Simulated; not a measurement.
Consider a (110) superlattice of 1 layers of BeTe and 3 of ZnSe (both in the zinc blende type), in-plane lattice that of Ge; the cell holds Be1Te1Zn3Se3; the substrate's cell, relaxed on its own mesh, departs from cubic by 0.3 %.

The numbers are results of PBE (plane waves to 420 eV, PAW), not measurements. Spin–orbit coupling is left out; with elements this heavy it can move edges by tenths of an eV. Its k-point mesh 6×4×3, Fermi–Dirac width 0.01 eV.

Predict its period and gap.


```
Item                                                                                              Result
-----------------------------------------------------------------------  -------------------------------
period                                                                                            8.01 Å
in-plane lattice vector                                                                          4.078 Å
strain of bulk BeTe held on this lattice, in plane and along the normal  +1.82 and +1.53 %, then -0.66 %
strain of bulk ZnSe held on this lattice, in plane and along the normal  +0.59 and +0.31 %, then -0.29 %
PBE gap of the superlattice over the mesh and listed points off it                               1.38 eV
```
